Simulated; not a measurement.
The reference is MgO in the wurtzite structure (space group P6_3mc, No. 186; a = 3.303 Å, c = 5.021 Å; a cell from a computed database, its experimental status unchecked). Axes: x lies along a and z along c of the hexagonal cell.

It is then changed as follows: biaxial strain +3.18 %, plane normal [001], relaxed out of plane (Cartesian); in-plane vectors clamped, the third vector and the atoms free. The cell leaves wurtzite in this relaxation and ends in a hexagonal structure of flat MgO layers (space group P6_3/mmc, No. 194; a = 3.408 Å, c = 4.258 Å), to which all results below belong.

Levels (PAW): PBEsol (420 eV, no spin-orbit coupling); r2SCAN (500 eV, no spin-orbit coupling); HSE06 (420 eV, no SOC).

One geometry, relaxed with PBEsol, under each level:

```json
[
 {"level": "PBEsol", "band gap": "3.41 eV", "lowest conduction level above the VBM at special points": "Γ 3.41 eV; A 6.43 eV; M 6.99 eV; L 7.21 eV", "electron mass": "0.35 mₑ (at Γ)", "hole mass": "0.51 mₑ out of plane, 2.0 mₑ in plane (at Γ)", "pressure": "5.07 GPa"},
 {"level": "r2SCAN", "band gap": "[?]", "lowest conduction level above the VBM at special points": "[?]", "electron mass": "[?]", "hole mass": "[?]", "pressure": "[?]"},
 {"level": "HSE06", "band gap": "5.15 eV", "lowest conduction level above the VBM at special points": "Γ 5.15 eV; A 8.26 eV; M 8.85 eV", "electron mass": "–", "hole mass": "–", "pressure": "–"}
]
```

Task: Give the withheld r2SCAN results.

Result: 
- r2SCAN, band gap: 4.21 eV
- r2SCAN, lowest conduction level above the VBM at special points: Γ 4.21 eV; A 7.25 eV; M 7.83 eV; L 8.09 eV
- r2SCAN, electron mass: 0.39 mₑ out of plane, 0.37 mₑ in plane (at Γ)
- r2SCAN, hole mass: 0.41 mₑ out of plane, 2.0 mₑ in plane (at Γ)
- r2SCAN, pressure: 4.16 GPa

Single points use the geometry relaxed with PBEsol. Their cutoffs differ, which shifts pressures a little. Effective masses come from finite differences of ±0.01 Å⁻¹. Whether these cells are dynamically stable was not tested. The strained cell ends below the energy of unstrained wurtzite and under in-plane compression, since it has changed to another structure; this is not the elastic response of wurtzite. This is not the structure that MgO has at room temperature and ambient pressure. k-point labels follow each cell's own Brillouin zone.
